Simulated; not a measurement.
Consider C in the diamond structure (space group Fd-3m, No. 227; a = 3.572 Å). Axes: x, y, z lie along the cube axes.

Method: PBE, no spin-orbit coupling, earlier PAW set.

Strains are applied to the cell and any free atomic positions relax; under biaxial strain the out-of-plane vector relaxes too.

One change was made to it. Results:

The energy rises by 9.6 meV/atom; the pressure (mean of the normal stresses, compression positive) goes from zero to 10.24 GPa; the band gap drops by 0.54 eV (4.13 eV → 3.59 eV).

Problem. Which change produced these results?
(A) uniaxial strain ε_xx = −2.24 %
(B) biaxial strain +2.33 %, plane normal [110], relaxed out of plane
(C) uniaxial strain ε_yy = −5.05 %

Solution. A, uniaxial strain ε_xx = −2.24 %. For comparison, the band gap in the other runs: biaxial strain +2.33 %, plane normal [110], relaxed out of plane gives 3.86 eV; uniaxial strain ε_yy = −5.05 % gives 2.89 eV.

A biaxial case was relaxed in a doubled cell and then solved in the primitive one. No phonon test of stability was made.
